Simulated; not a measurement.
Mg3Sb2, response to strain

The reference is Mg$_{3}$Sb$_{2}$ (space group P-3m1, No. 164; a = 4.5685 Å, c = 7.2499 Å). Axes: x lies along a and z along c of the hexagonal cell.

Strains are applied to the cell and any free atomic positions relax; under biaxial strain the out-of-plane vector relaxes too.

Calculations: unnamed code, r2SCAN, PAW, cutoff 500 eV, no spin-orbit coupling, earlier PAW set.

Notes on the quantities. pressure: mean of the normal stresses, compression positive.

```csv
case,band gap,pressure,gap character,volume per atom
base,0.61 eV,0.00 GPa,"indirect, Γ → K",26.21 Å³
"biaxial strain +1.88 %, plane normal [001], relaxed out of plane",0.45 eV,-1.28 GPa,"indirect, Γ → k = (0, 0.417, -0.286) in the run's primitive reciprocal basis",26.95 Å³
"biaxial strain +2.38 %, plane normal [001], relaxed out of plane",0.41 eV,-1.59 GPa,"indirect, Γ → k = (0, 0.417, -0.286) in the run's primitive reciprocal basis",27.14 Å³
"biaxial strain +4.31 %, plane normal [001], relaxed out of plane",0.24 eV,-2.63 GPa,"indirect, Γ → k = (0, 0.417, -0.286) in the run's primitive reciprocal basis",27.88 Å³
"biaxial strain +4.32 %, plane normal [001], relaxed out of plane",0.24 eV,-2.64 GPa,"indirect, Γ → k = (0, 0.417, -0.286) in the run's primitive reciprocal basis",27.88 Å³
isotropic strain +0.65 %,0.63 eV,-0.86 GPa,"indirect, Γ → K",26.72 Å³
isotropic strain +2.12 %,0.58 eV,-2.54 GPa,"indirect, Γ → k = (0, 0.417, 0.286) in the run's primitive reciprocal basis",27.91 Å³
isotropic strain +5.68 %,0.46 eV,-5.38 GPa,"indirect, Γ → k = (0, 0.417, 0.286) in the run's primitive reciprocal basis",30.93 Å³
```

With Sb present, leaving out spin-orbit coupling can change the band edges. Whether these cells are dynamically stable was not tested. A zero or small gap of Mg3Sb2 under biaxial strain +4.31 %, plane normal [001], relaxed out of plane and Mg3Sb2 under biaxial strain +4.32 %, plane normal [001], relaxed out of plane can be the functional's error rather than a property of the material.
